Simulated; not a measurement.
# F interstitial in rutile SnO2

Computed with PBE, PAW (plane waves to 420 eV). Cell: 72 sites, 2×2×3; final energies on a 2×2×2 shifted mesh. Site at the start: void with 3O nearest. Energies of charged states are corrected for periodic images (point charge plus alignment at distant sites). Dielectric constants: PBE linear response of the host. Host gap at this level: 0.68 eV. Finite-size and sampling errors can reach tenths of an eV here. PBE underestimates the host's gap, which shifts levels and can delocalise carriers. Spin–orbit coupling is left out, which matters little for band edges of O 2p and Sn 5s character. Each state is the lowest found from its start.

Formation energies E_f are given with the Fermi level at the valence-band maximum. Chemical conditions: O-rich (Δμ(F) = -1.73 eV, bounded by SnF4 (I4/mmm); only phases computed here count, gases as isolated molecules at 0 K); Sn-rich (Δμ(F) = -3.29 eV, bounded by litharge SnO, SnF2 (C2/c); only phases computed here count, gases as isolated molecules at 0 K). Reference phases: F: F2 molecule in a box.

The name describes the start; the neighbours show where the added atom ended.

```json
[
 {"charge": "+1†", "moment (μB)": "not spin-polarised", "largest move off a lattice site (Å)": "0.64", "neighbours of the added atom at the end (Å)": "O 1.64, Sn 2.14, O 2.21", "image correction with alignment (eV)": "0.25", "E_f, O-rich (eV)": "–", "E_f, Sn-rich (eV)": "–"},
 {"charge": "0", "moment (μB)": "1.0", "largest move off a lattice site (Å)": "0.75", "neighbours of the added atom at the end (Å)": "O 2.02, Sn 2.14, O 2.33, Sn 2.40, O 2.46, O 2.55", "image correction with alignment (eV)": "0.00", "E_f, O-rich (eV)": "3.11", "E_f, Sn-rich (eV)": "4.67"},
 {"charge": "−1", "moment (μB)": "not spin-polarised", "largest move off a lattice site (Å)": "0.57", "neighbours of the added atom at the end (Å)": "Sn 2.27, Sn 2.31, O 2.31, O 2.35, O 2.36, O 2.43", "image correction with alignment (eV)": "0.03", "E_f, O-rich (eV)": "3.53", "E_f, Sn-rich (eV)": "5.09"}
]
```

† Not settled in this cell, so no level is given: charge +1: level within 0.1 eV of a band edge or past it.

Not the lowest form: the same atoms on another site or from another start ended lower, by 1.40 eV at charge +1. The levels below are those of this configuration alone.

Transition levels above the valence-band maximum: ε(0/−1) = 0.42 eV.

Flagged in the runs: a host whose relaxation on this sampling wasn't shown to rest, a strain field that reaches the edge of the cell.
